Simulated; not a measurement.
Ba4N2O (model structure, started from the Ca4P2O type, I4/mmm, No. 139, 7 atoms in the cell), treated with HSE06 (plane waves, PAW).

Numerical settings: plane-wave cutoff 460 eV, 8×8×8 k mesh, Fermi–Dirac smearing 0.05 eV, scalar-relativistic PAW data made under PBE.

Cell (relaxed with PBEsol):

Space group I4/mmm (No. 139); a = b = 4.961 Å, c = 14.349 Å, α = β = γ = 90.00°

```tsv
atom	site	symmetry	x	y	z
Ba	4e	4mm	0.0000	0.0000	0.1970
Ba	4c	mmm.	0.0000	0.5000	0.0000
N	4e	4mm	0.0000	0.0000	0.3697
O	2a	4/mmm	0.0000	0.0000	0.0000
```
(The calculation used a cell of 7 atoms; values per cell refer to that cell.)

Q: Give the computed band gap, smallest direct gap on the k points sampled and Γ–Γ gap.

A: 
* **band gap**: 0.39 eV (on the SCF k mesh)
* **smallest direct gap on the k points sampled**: 0.52 eV
* **Γ–Γ gap**: 0.60 eV

Note: PBE has no gap here, and a hybrid on a coarse mesh can open a false one; the relaxation could raise the start's symmetry but not lower it, so the cell can be a saddle point; cell and atoms aren't relaxed at this level (largest force component 0.25 eV/Å, pressure 1.5 GPa).

Spin–orbit coupling is not included.

Computed values are for the static lattice.

A model structure was made by putting elements into a prototype or built by hand; it is no filed structure, need not be a known phase, and can be a saddle point held by its symmetry.

The program is a code for electronic structure.
